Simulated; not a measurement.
This concerns the formation energy of CdS (wurtzite, P6₃mc) from the elements. Reaction: S (Fddd) + Cd (hcp) → CdS (wurtzite). A negative value means that the right-hand side lies lower. The value is per atom of the solid.

CdS (wurtzite, P6₃mc), 4 atoms in the cell, k-point mesh 12×12×6 on the run's own vectors.
Space group P6₃mc (No. 186); a = 4.1434 Å, b = 4.1434 Å, c = 6.7476 Å, α = 90.00°, β = 90.00°, γ = 120.00°

```tsv
atom	site	symmetry	x	y	z
Cd	2b	3m.	0.3333	0.6667	0.0003
S	2b	3m.	0.3333	0.6667	0.3767
```

S (Fddd), 32 atoms in the cell, k-point mesh 4×4×4 on the run's own vectors. Conventional cell: a = 10.3211 Å, b = 12.6924 Å, c = 24.3750 Å, α = 90.00°, β = 90.00°, γ = 90.00°.

Cd (hcp, P6₃/mmc), 2 atoms in the cell, k-point mesh 24×24×10 on the run's own vectors. Conventional cell: a = b = 2.984 Å, c = 5.537 Å, α = β = 90.00°, γ = 120.00°.

Computed with an electronic-structure code (plane waves, PAW), the program's default PAW set, cutoff 500 eV. The structures are at rest with PBE+D3(BJ); other levels are single points on them, but for the rows marked own geometry. Neutral cells; Fermi-Dirac smearing of at most 0.10 eV in the solids, energies taken to zero width. The lattices are those relaxed with PBE+D3(BJ), so at other levels the solids can be strained, which adds to the spread. Larger cells are relaxed from a start prepared with the learned potential CHGNet, on a coarser mesh till forces fall under 0.03 eV/Å, which some starts already meet. Static lattices, no vibrational contributions. Cells are local rest points, mostly with their start's symmetry.

### Question
Predict the value from r2SCAN+D4.

### Answer
-0.81 eV/atom, for S (Fddd) + Cd (hcp) → CdS (wurtzite).

### Question
How does the value move with the functional?

### Answer
| Level | value (eV/atom) | less r2SCAN+D4 |
|---|---|---|
| r2SCAN+D4 (own geometry) | -0.81 | 0.00 |

The levels shown span only 0.00 eV/atom, too little to tell them apart.

The program is a first-principles code.
